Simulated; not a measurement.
## Pt, response to strain

Start from Pt in the fcc (Cu type) structure (space group Fm-3m, No. 225; a = 3.942 Å; relaxed with 0.1 eV smearing). Axes: x, y, z lie along the cube axes.

Strains are applied to the cell and any free atomic positions relax; under biaxial strain the out-of-plane vector relaxes too.

Level of theory: r2SCAN (plane waves to 500 eV, PAW, without spin-orbit coupling).

Candidates:
(a) biaxial strain +1.25 %, plane normal [111], relaxed out of plane
(b) biaxial strain +1.67 %, plane normal [111], relaxed out of plane
(c) biaxial strain +0.42 %, plane normal [111], relaxed out of plane

Notes on the quantities. energy relative to the base: free energy F.

Problem. Order them by energy relative to the base, highest first.

Solution. (b) biaxial strain +1.67 %, plane normal [111], relaxed out of plane (+7.9 meV/atom), (a) biaxial strain +1.25 %, plane normal [111], relaxed out of plane (+4.5 meV/atom), (c) biaxial strain +0.42 %, plane normal [111], relaxed out of plane (+0.5 meV/atom)

No phonon test of stability was made. All final runs are without spin polarisation.

The program is an electronic-structure code.
